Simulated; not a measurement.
Si interstitial (silicon host)

Method: PBE, PAW (plane waves to 420 eV). Cell: 64 sites, 2×2×2; final energies on a 2×2×2 shifted mesh. Site at the start: void with 4Si nearest. Finite-size correction: monopole term and site-potential alignment. Dielectric constants: PBE linear response of the host. Host gap at this level: 0.61 eV. Finite-size and sampling errors can reach tenths of an eV here. PBE underestimates the host's gap, which shifts levels and can delocalise carriers. Spin–orbit coupling is left out. Each state is the lowest found from its start.

Formation energies E_f are given with the Fermi level at the valence-band maximum. Chemical conditions: host crystal and elements as references (Δμ(Si) = 0.00 eV; only phases computed here count, gases as isolated molecules at 0 K). Reference phases: Si: silicon.

The name describes the start; the neighbours show where the added atom ended.

| charge | moment (μB) | point group | largest move off a lattice site (Å) | neighbours of the added atom at the end (Å) | image correction with alignment (eV) | E_f, host crystal and elements as references (eV) |
|---|---|---|---|---|---|---|
| +2 | not spin-polarised | Td | 0.11 | Si 2.47, Si 2.47, Si 2.48, Si 2.48 | 0.82 | 2.83 |
| +1† | 1.0 | – | 0.16 | Si 2.44, Si 2.44, Si 2.44, Si 2.60, Si 2.60, Si 2.60, Si 2.66 | 0.29 | – |
| 0 | not spin-polarised | C3v | 0.18 | Si 2.41, Si 2.41, Si 2.41, Si 2.41, Si 2.41, Si 2.41, Si 3.06 | 0.00 | 3.59 |
| −1† | quenched | – | 0.20 | Si 2.42, Si 2.42, Si 2.42, Si 2.44, Si 2.44, Si 2.44, Si 2.96 | -0.05 | – |

† Not settled in this cell, so no level is given: charge +1: carriers not clearly localised; charge −1: a level filled in part, carriers not clearly localised, level within 0.1 eV of a band edge or past it.

Point groups are those of the whole cell at tolerances of 0.03 and 0.1 Å ("near" where only the looser one holds); none is given for unsettled states.

Starting moments that weren't kept: charge −1 began with 1 μB and ended with 0.0.

Only this site was tried, with a single start for each charge. Split (dumbbell) interstitials, which are known competitors in silicon, weren't run and may lie lower.
